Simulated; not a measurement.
Base system: CaC$_{2}$ (space group C2/m, No. 12; a = 7.068 Å, b = 3.777 Å, c = 7.347 Å, α = γ = 90.00°, β = 106.88°; a cell from a computed database, its experimental status unchecked).

Levels (PAW): PBEsol (420 eV, without spin-orbit coupling); HSE06 (420 eV, scalar-relativistic without spin-orbit coupling).

Its gap is 2.07 eV with PBEsol and 3.44 eV with HSE06.

One thing is altered: every lattice vector is stretched by 2.83 %, atoms relaxed at fixed cell.

With PBEsol the gap becomes 2.30 eV.

Question: If the HSE06 correction stayed the same, what would the HSE06 gap be, and what does the HSE06 run give?

Answer: A rigid correction of +1.37 eV gives 3.67 eV. The HSE06 run gives 3.66 eV, so the two effects roughly add.

Single points use the geometry relaxed with PBEsol. HSE06 gaps are upper bounds (no full band path). The cells carry an imposed strain or load. Stability against distortions was not tested.
